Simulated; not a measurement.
Band-edge transport in monolayers: compounds that share space group P-3m1 and stoichiometry, PBE with spin-orbit coupling, rigid bands run with an electronic-structure code; geometry: cell and atoms relaxed with PBE. Volumes per atom include the vacuum of the simulation cell, so they aren't properties of the layers.

```
Compound         volume per atom (Å³)  band gap  electron conductivity mass  hole conductivity mass
---------------  --------------------  --------  --------------------------  ----------------------
monolayer HfS2                   72.9   1.25 eV                     0.45 mₑ                 0.31 mₑ
monolayer ZrS2                   74.3       ___                     0.53 mₑ                     ___
monolayer PbI2                  124.3   1.76 eV                         ___                  2.0 mₑ
monolayer SnSe2                  82.5   0.75 eV                     0.35 mₑ                 0.55 mₑ
monolayer PtS2                   69.3       ___                     0.45 mₑ                  2.0 mₑ
```

Q: Fill in the missing entries.

A: 
- monolayer ZrS2, band gap: 1.16 eV
- monolayer ZrS2, hole conductivity mass: 0.33 mₑ
- monolayer PbI2, electron conductivity mass: 0.35 mₑ
- monolayer PtS2, band gap: 1.73 eV

Masses are for dilute carriers at 300 K, harmonic means over directions unless an axis is named.

All five are model free-standing layers, not matched to measured ones here.
